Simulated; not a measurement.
Start of a relaxation of (CdS)6/(CdSe)6 wurtzite (0001) superlattice on CdSe -2.0%:

```
CELL_PARAMETERS angstrom
      4.29515     0.00000     0.00000
     -2.14757     3.71971     0.00000
      0.00000     0.00000    41.95740
ATOMIC_POSITIONS crystal
  Cd 0.33333 0.66667 0.00000
  S  0.33333 0.66667 0.06032
  Cd 0.66667 0.33333 0.08021
  S  0.66667 0.33333 0.14053
  Cd 0.33333 0.66667 0.16042
  S  0.33333 0.66667 0.22074
  Cd 0.66667 0.33333 0.24063
  S  0.66667 0.33333 0.30095
  Cd 0.33333 0.66667 0.32084
  S  0.33333 0.66667 0.38116
  Cd 0.66667 0.33333 0.40105
  S  0.66667 0.33333 0.46136
  Cd 0.33333 0.66667 0.48126
  Se 0.33333 0.66667 0.54627
  Cd 0.66667 0.33333 0.56771
  Se 0.66667 0.33333 0.63273
  Cd 0.33333 0.66667 0.65417
  Se 0.33333 0.66667 0.71919
  Cd 0.66667 0.33333 0.74063
  Se 0.66667 0.33333 0.80564
  Cd 0.33333 0.66667 0.82709
  Se 0.33333 0.66667 0.89210
  Cd 0.66667 0.33333 0.91354
  Se 0.66667 0.33333 0.97856
```

Calculation: PBE (plane waves to 420 eV, PAW). Spin–orbit coupling is left out. Its k-point mesh 9×9×1, Fermi–Dirac width 0.01 eV.

Held fixed: cell quantities a, b, angles; free forces relaxed under 0.02 eV/Å.

### Question
What does it relax into, and how much energy is released?

### Answer
The energy falls by 0.103 eV, and the end has space group P3m1, which the start had and the run cannot lower.

```
CELL_PARAMETERS angstrom
      4.29515     0.00000     0.00000
     -2.14757     3.71971     0.00000
      0.00000     0.00000    41.90951
ATOMIC_POSITIONS crystal
  Cd 0.33333 0.66667 0.00099
  S  0.33333 0.66667 0.06233
  Cd 0.66667 0.33333 0.08080
  S  0.66667 0.33333 0.14225
  Cd 0.33333 0.66667 0.16067
  S  0.33333 0.66667 0.22213
  Cd 0.66667 0.33333 0.24055
  S  0.66667 0.33333 0.30201
  Cd 0.33333 0.66667 0.32043
  S  0.33333 0.66667 0.38189
  Cd 0.66667 0.33333 0.40030
  S  0.66667 0.33333 0.46176
  Cd 0.33333 0.66667 0.48018
  Se 0.33333 0.66667 0.54436
  Cd 0.66667 0.33333 0.56707
  Se 0.66667 0.33333 0.63110
  Cd 0.33333 0.66667 0.65385
  Se 0.33333 0.66667 0.71787
  Cd 0.66667 0.33333 0.74063
  Se 0.66667 0.33333 0.80465
  Cd 0.33333 0.66667 0.82741
  Se 0.33333 0.66667 0.89144
  Cd 0.66667 0.33333 0.91419
  Se 0.66667 0.33333 0.97820
```
